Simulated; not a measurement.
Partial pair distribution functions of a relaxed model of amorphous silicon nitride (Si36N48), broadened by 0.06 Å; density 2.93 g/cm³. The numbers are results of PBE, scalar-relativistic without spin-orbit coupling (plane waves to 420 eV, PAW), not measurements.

A CHGNet melt-quench gave the starting glass, which DFT then relaxed. N atoms were pushed apart under 1.9 Å during the dynamics, to hinder bonds among them. It is the lowest in DFT energy of 2 quenches. It is a model cell: composition and starting density were chosen by hand, and all elements were melted together. No dispersion term was used. Its density started from a set value of 2.98 and ended at 2.93 g/cm³. The simulated quench (nominally 300 K/ps over its main leg) is rapid and tends to freeze in more defects than a deposited or slowly cooled glass has. A cell of this size samples the disorder only roughly. The volume was free in the relaxation, at fixed shape. Stress components on the final sampling reach 3.6 GPa.

```csv
r (Å),g Si-N,g Si-Si,g N-N
1.45,0.01,0.00,0.00
1.55,0.34,0.00,0.00
1.65,4.13,0.00,0.00
1.75,10.15,0.00,0.00
1.85,4.80,0.00,0.00
1.95,1.02,0.00,0.00
2.05,0.15,0.00,0.00
2.15,0.07,0.00,0.00
2.25,0.04,0.05,0.05
2.35,0.05,0.18,0.29
2.45,0.02,0.42,0.64
2.55,0.03,0.95,1.05
2.65,0.04,0.70,2.12
2.75,0.11,1.10,3.18
2.85,0.23,2.19,3.48
2.95,0.32,3.83,2.88
3.05,0.65,3.46,2.26
3.15,0.90,2.17,1.39
3.25,0.99,1.49,1.00
3.35,1.07,1.14,0.52
3.45,1.13,0.63,0.25
3.55,1.17,0.17,0.33
3.65,1.01,0.17,0.33
3.75,1.03,0.38,0.44
3.85,1.19,0.50,0.37
3.95,1.47,0.52,0.45
4.05,1.56,0.55,0.50
4.15,1.62,0.48,0.51
4.25,1.60,0.73,0.74
4.35,1.50,0.80,0.66
4.45,1.41,0.81,0.83
4.55,1.21,0.95,1.21
4.65,0.94,1.26,1.16
4.75,0.74,1.17,1.31
4.85,0.60,0.94,1.39
```

Within 2.24 Å each Si has 4.08 N neighbours on average.
